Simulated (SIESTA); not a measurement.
# SIESTA run on CsCl (P4mm, 2 atoms in the cell): self-consistent single point

Computed with GGA PBE, numerical atomic orbitals DZP, PseudoDojo PBE standard norm-conserving potentials (rewritten from UPF to PSML) run with SIESTA 5.4.2.

This input was run:

```
# files in the folder: Cs.psml Cl.psml (PseudoDojo PBE standard)
SystemName  CsCl
SystemLabel cscl

NumberOfAtoms                2
NumberOfSpecies              2
%block ChemicalSpeciesLabel
  1 55 Cs
  2 17 Cl
%endblock ChemicalSpeciesLabel
LatticeConstant              1.0 Ang
%block LatticeVectors
     4.140600000    0.000000000    0.000000000
     0.000000000    4.140600000    0.000000000
     0.000000000    0.000000000    4.140600000
%endblock LatticeVectors
AtomicCoordinatesFormat      Ang
%block AtomicCoordinatesAndAtomicSpecies
     0.000000000    0.000000000    0.050001886  1
     2.070300000    2.070300000    2.070300000  2
%endblock AtomicCoordinatesAndAtomicSpecies

XC.functional                GGA
XC.authors                   PBE
PAO.BasisSize                DZP
PAO.EnergyShift              0.01 Ry
MeshCutoff                   400 Ry
%block kgrid.MonkhorstPack
    6   0   0  0.0
    0   6   0  0.0
    0   0   6  0.0
%endblock kgrid.MonkhorstPack
OccupationFunction           FD
ElectronicTemperature        232.09 K

MaxSCFIterations             150
SCF.Mixer.Method             Pulay
SCF.Mixer.Weight             0.2
SCF.Mixer.History            8
SCF.DM.Tolerance             1.0E-05
Diag.ParallelOverK           true
WriteForces                  true
Charge.Mulliken              end
```

Output, abridged:

```
reinit: Reading from file input.fdf

reinit: System Name: CsCl
reinit: System Label: cscl

coor:   Atomic-coordinates input format  =     Cartesian coordinates
coor:                                          (in Angstroms)

siesta: Atomic coordinates (Bohr) and species
siesta:      0.00000   0.00000   0.09449  1        1
siesta:      3.91230   3.91230   3.91230  2        2

siesta: System type = bulk

initatomlists: Number of atoms, orbitals, and projectors:      2    22    36

siesta: ******************** Simulation parameters ****************************
redata: Spin configuration                          = none
redata: Time-Reversal Symmetry                      = T
redata: Number of Atomic Species                    =        2
redata: Mesh Cutoff                                 =   400.0000 Ry
redata: Net charge of the system                    =     0.0000 |e|
redata: Min. number of SCF Iter                     =        0
redata: Max. number of SCF Iter                     =      150
redata: SCF convergence failure will abort job
redata: SCF mix quantity                            = Hamiltonian
redata: Mix DM or H after convergence               =   F
redata: Recompute H after scf cycle                 =   F
redata: Mix DM in first SCF step                    =   T
redata: No kicks to SCF
redata: DM Mixing Weight for Kicks                  =     0.5000
redata: Require Harris convergence for SCF          =   F
redata: Harris energy tolerance for SCF             =     0.000100 eV
redata: Require DM convergence for SCF              =   T
redata: DM tolerance for SCF                        =     0.000010
redata: Require EDM convergence for SCF             =   F
redata: EDM tolerance for SCF                       =     0.001000 eV
redata: Require H convergence for SCF               =   T
redata: Hamiltonian tolerance for SCF               =     0.001000 eV
   [... lines left out ...]
diag: Parallel distribution                         =     1 x     1
diag: Used triangular part                          = Lower
diag: Absolute tolerance                            =  0.100E-15
diag: Orthogonalization factor                      =  0.100E-05
diag: Memory factor                                 =  1.0000

superc: Internal auxiliary supercell:     5 x     5 x     5  =     125
superc: Number of atoms, orbitals, and projectors:    250   2750   4500

                        Single-point calculation

superc: Internal auxiliary supercell:     5 x     5 x     5  =     125
superc: Number of atoms, orbitals, and projectors:    250   2750   4500

outcell: Unit cell vectors (Ang):
        4.140600    0.000000    0.000000
        0.000000    4.140600    0.000000
        0.000000    0.000000    4.140600

outcell: Cell vector modules (Ang)   :    4.140600    4.140600    4.140600
outcell: Cell angles (23,13,12) (deg):     90.0000     90.0000     90.0000
outcell: Cell volume (Ang**3)        :     70.9888
new_DM -- step:     1
Initializing Density Matrix...

Attempting to read DM from file... Failed...
DM filled with atomic data:

InitMesh: MESH = 50 x 50 x 50 = 125000
InitMesh: Mesh cutoff (required, used) =   400.000   403.010 Ry

stepf: Fermi-Dirac step function
        iscf     Eharris(eV)        E_KS(eV)     FreeEng(eV)     dDmax    Ef(eV) dHmax(eV)
   scf:    1    -1084.415366    -1084.183356    -1084.183356  0.296356 -5.603437  2.941500
   scf:    2    -1084.574962    -1084.390146    -1084.390146  0.049701 -6.110080  1.772622
   scf:    3    -1084.601659    -1084.525542    -1084.525542  0.105948 -3.109551  0.396435
   scf:    4    -1084.532039    -1084.530040    -1084.530040  0.031366 -3.461044  0.174444
   scf:    5    -1084.530940    -1084.530514    -1084.530514  0.003608 -3.452513  0.116370
   scf:    6    -1084.531096    -1084.530880    -1084.530880  0.008325 -3.427742  0.009203
   scf:    7    -1084.530880    -1084.530880    -1084.530880  0.000220 -3.424644  0.009650
   scf:    8    -1084.530884    -1084.530882    -1084.530882  0.000551 -3.424872  0.001358
   scf:    9    -1084.530883    -1084.530883    -1084.530883  0.000137 -3.423815  0.000136
mix: Pulay -- inversion failed, > SVD [rank/size] 3 / 7
   scf:   10    -1084.530883    -1084.530883    -1084.530883  0.000008 -3.423698  0.000005
SCF Convergence by DM+H criterion
max |DM_out - DM_in|         :     0.0000078948
max |H_out - H_in|      (eV) :     0.0000050673
SCF cycle converged after 10 iterations

Using DM_out to compute the final energy and forces

siesta: E_KS(eV) =            -1084.5309

siesta: E_KS - E_eggbox =     -1084.5309

siesta: Atomic forces (eV/Ang):
     1    0.000000   -0.000000   -0.053277
     2   -0.000000    0.000000    0.053207
   Tot    0.000000   -0.000000   -0.000071
   Max    0.053277
   Res    0.030739    sqrt( Sum f_i^2 / 3N )
   Max    0.053277    constrained

Stress tensor Voigt[x,y,z,yz,xz,xy] (kbar):       -9.08       -9.08       -8.99       -0.00        0.00        0.00
(Free)E + p*V (eV/cell)    -1084.1298
Target enthalpy (eV/cell)    -1084.5309

siesta: Program's energy decomposition (eV):
siesta: Ebs     =      -214.918276
siesta: Eions   =      1738.913154
siesta: Ena     =       508.158755
siesta: Ekin    =       296.426011
siesta: Enl     =       150.352532
siesta: Eso     =         0.000000
siesta: Edftu   =         0.000000
siesta: DEna    =        10.541703
siesta: DUscf   =         0.467520
siesta: DUext   =         0.000000
siesta: Ex      =      -286.231722
siesta: Ec      =       -25.332527
siesta: Exc     =      -311.564249
siesta: Eharris =     -1084.530883
siesta: Etot    =     -1084.530883
siesta: FreeEng =     -1084.530883

siesta: Atomic forces (eV/Ang):
siesta:      1    0.000000   -0.000000   -0.053277
siesta:      2   -0.000000    0.000000    0.053207
siesta: ----------------------------------------
siesta:    Tot    0.000000   -0.000000   -0.000071

siesta: Stress tensor (static) (eV/Ang**3):
siesta:    -0.005668    0.000000   -0.000000
siesta:     0.000000   -0.005668   -0.000000
siesta:     0.000000   -0.000000   -0.005613

siesta: Cell volume =         70.988800 Ang**3

siesta: Pressure (static):
siesta:                Solid            Molecule  Units
siesta:           0.00006154          0.00005603  Ry/Bohr**3
siesta:           0.00564997          0.00514489  eV/Ang**3
siesta:           9.05225496          8.24302968  kBar

mulliken: Atomic and Orbital Populations:

Species: Cs
Atom  Qatom  Qorb
               5s      6s      6s      5py     5pz     5px     6py     6pz
               6px
   1  8.622   1.819   0.476  -0.076   1.940   1.940   1.940   0.194   0.194
              0.194

Species: Cl
Atom  Qatom  Qorb
               3s      3s      3py     3pz     3px     3py     3pz     3px
               3Pdxy   3Pdyz   3Pdz2   3Pdxz   3Pdx2-y2
   2  7.378   1.827   0.029   1.984   1.984   1.984  -0.147  -0.147  -0.147
              0.003   0.003   0.001   0.003   0.001

mulliken: Qtot =       16.000

Mulliken Atomic Populations:
Atom #   charge [q] valence [e]  Species
     1     0.377612    8.622388  Cs
     2    -0.377612    7.377612  Cl
 Total     0.000000
```

The run converged in 10 iterations.

The starting cell has typed, rounded lattice constants, without a prior relaxation at this level. Its lattice was rescaled by up to half a per cent. One atom was moved a little off its site on purpose. Values carry the incompleteness of an atom-centred basis.
